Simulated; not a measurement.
**Computed paths: interstitial Li in wurtzite CdS, charge state +1**

Defect: interstitial Li in wurtzite CdS, charge state +1. The numbers are results of PBE, PAW (plane waves to 420 eV), not measurements.

72-site cell at the relaxed PBE lattice, one k-point at (0.125, 0.250, 0.250), smearing 0.01 eV, spin-restricted, no finite-size correction. Energies are static. The charge state is imposed; whether it is stable for some Fermi level was not computed. Sites that were not tried may lie lower.

Barriers: single points on a 2×2×2 k-point mesh shifted by half a step along c at the bands' geometries.

| Route | Start site over the lowest site run (eV) | Hop (Å) | Forward barrier (eV) | Backward barrier (eV) | Neighbours at the start | Neighbours at the saddle | Saddle order | Forward, on the band's own sampling (eV) |
|---|---|---|---|---|---|---|---|---|
| a direct jump of one Li atom | 0.00 | 3.42 | 0.30 | 0.30 | 2 Cd at 3.05, Cd at 3.07, Cd at 3.11, Cd at 3.14, Cd at 3.15; S at 2.45, 2 S at 2.47 Å | 3 Cd at 2.71; 3 S at 2.47 Å | inconclusive, on a symmetry element | 0.30 |

Paths come from nudged elastic bands with a climbing image.  A band can be held on a symmetry element, so unchecked saddle points there may be too high.

The whole set of runs took very roughly 2.1 core-hours.
